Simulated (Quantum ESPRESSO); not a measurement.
σxx against uniaxial strain in rock-salt SrO (space group 225): C11 (Quantum ESPRESSO, LDA)

```xyz
2
Lattice="0.0000 2.5335 2.5335 2.4955 0.0000 2.5335 2.4955 2.5335 0.0000" Properties=species:S:1:pos:R:3 pbc="T T T"
Sr     0.0000     0.0000     0.0000
O      2.4955     2.5335     2.5335
```

Computed with LDA (PZ), GBRV 1.5 ultrasoft (LDA) pseudopotentials (plane waves; Quantum ESPRESSO). Settings: ecutwfc = 52 Ry; ecutrho = 260 Ry; occupations = smearing; smearing = fermi-dirac; degauss = 0.000734986 Ry; potentials = {Sr: sr_lda_v1.uspp.F.UPF, O: o_lda_v1.2.uspp.F.UPF}; K_POINTS = automatic 12 12 12 0 0 0; conv_thr = 1e-10 Ry. The cell above is the first row's. The rows stretch one cube axis (x) by the strain ε and hold the other two. Stress is positive in tension. In all rows fractional positions and the k mesh are held.

```
ε (%)  σxx (GPa)
-----  ---------
-1.5       -3.32
-1.0       -2.09
-0.5       -0.94
0.0         0.14
0.5         1.15
1.0         2.09
1.5         2.98
2.0            ?
```

Taking a parabola for σxx over the 7 complete rows: Least squares gives σxx = 0.139 + 2.0964·ε - 0.1376·ε². Residuals (row less fit): -0.005, 0.005, 0.004, 0.001, -0.003, -0.008, 0.006; standard error 0.006 (degrees of freedom: 4). The slope at ε = 0, 2.0964 GPa per cent, gives C11 ≈ 100 × 2.0964 = 210 GPa, for the static lattice.

Estimate the missing σxx (ε = 2.0); what did the run itself give?

σxx = 0.139 + 2.0964 × 2.0 - 0.1376 × 2.0² = 3.781 GPa. The calculation gives 3.81 GPa, 0.029 GPa above the prediction (0.4 % of the range of σxx in the table). The row lies outside the fitted rows, so this is an extrapolation. From the scatter of the fitted rows alone, a prediction at this place has a standard error of 0.012 GPa, so the miss is 2.4 times that.

Carrying the step between the two nearest rows on in a straight line would have given 3.87, off by 0.06; series whose last step already gives the withheld value aren't shown. The reference cell has the volume at which an earlier scan in this program and functional put its minimum by a fit. The runs keep the symmetry of the cell, so they don't test it for distortions. The unstrained cell stands at a pressure of -0.14 GPa, and the constants belong to that pressure. By symmetry this strain leaves no force on the atoms; the largest in the rows is 0.000 eV/Å. Cutoffs and mesh are single choices, not tested for convergence of this quantity. Series with a scatter that would blur these digits, or in which a gap closes, are not shown. Strain series were run only where this level's volume lies within 10 % of a first guess from the measured size.
